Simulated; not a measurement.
## KZnF₃ at 1050 K

System: KZnF3 (cubic perovskite), cell K8Zn8F24, with the crystal as the starting point [in the run: it stayed crystalline; mean temperature 997 K (target 1050 K); density 3.32 g/cm³, volume +22 % from the start crystal's; mean pressure -0.8 GPa against a target of 0].

These are PBE (plane waves, PAW) values and carry that method's errors.

```
Property                                                            Value
-----------------  ------------------------------------------------------
number of atoms                                                        40
time step                                   1.5 fs; target pressure 0 GPa
sampled time       4.8 ps (NVE); in preparation the cell's shape was held
plane-wave cutoff                                                  420 eV
k-points                                                           Γ only
Fermi-Dirac width                                                0.090 eV
spin                                not polarised; no spin-orbit coupling
```

```yaml
mean_temperature: 997 ± 2 K
mean_pressure: -0.82 ± 0.12 GPa
volume_per_atom: 16.2 Å³
density: 3.32 g/cm³
first peak of g(F-F): 2.99 Å, height 2.7
Zn-F-Zn angle: mean 162°, spread 10°, most frequent near 166°
F-Zn-F angle: mean 106°, spread 31°, most frequent near 88°
state: no diffusion is seen within 4.8 ps, and the crystal keeps its order
mean vibrational (phonon) frequency: 5.8 THz
list of vibrational (phonon) peaks (above a quarter of the tallest; of peaks within two resolution widths the taller alone): 2.3, 4.4, 6.7, 8.2 THz (resolution 0.5 THz)
Kohn-Sham gap at the supercell's Γ point, along the run: mean 2.98 eV, spread 0.22, from 2.05 to 3.52 eV
```

Preparation at the same level, by Langevin dynamics: warm 0.06 ps from 2100 K down to 1050 K; settle 0.76 ps at 1050 K, volume free; hold 0.18 ps at 1050 K. The cell wasn't fully relaxed to the target pressure: the run's mean is -0.8 GPa, so the cell is stretched and its volume gain isn't thermal expansion alone. A crystal that survives a few picoseconds in a small periodic cell needn't be the stable phase at this temperature. On the run's last frame a denser k-mesh moved the forces by 0.008 eV/Å rms, the static pressure by 0.02 GPa and the free energy by -1 meV/atom, which is about how far such values are converged. Warnings of the run: stress scf threshold loose, symmetry auto disabled.

Averages come from a short run of a small periodic cell.
